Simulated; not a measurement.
# GaP (zinc blende type) under epitaxial strain on (111)

In-plane vectors held, the normal and the atoms relaxed at PBE; strains carry about 0.1 % of mesh error. Materials are held in the type named, stable or not.

Values marked by level come from PBE (plane waves to 420 eV, PAW); r2SCAN (plane waves to 500 eV, PAW); PBE with spin-orbit coupling (plane waves to 420 eV, PAW); HSE06 (plane waves to 420 eV, PAW); HSE06 with spin-orbit coupling (plane waves to 420 eV, PAW). Geometries and values that name no level are of the first. Values not marked SOC have no spin–orbit coupling; PBE gaps are too small against experiment. HSE06 ran on meshes of its own (6×6×2); its edges and gaps are taken over the mesh and over extra points off it, mostly where PBE has its edges.

```tsv
in-plane lattice of	strain a1 (%)	strain a2 (%)	strain along the normal (%)	PBE gap (eV)	HSE06 gap (eV)	HSE06+SOC gap (eV)
Si	-0.66	-0.66	+0.26	1.56	2.30	2.27
AlP	+0.04	+0.04	-0.02	1.57	2.35	2.32
AlAs	+4.04	+4.04	-1.53	0.74	1.48	–
GaAs	+4.36	+4.36	-1.65	0.69	1.42	1.41
InP	+8.24	+8.24	-2.85	0.22	0.87	0.86
```
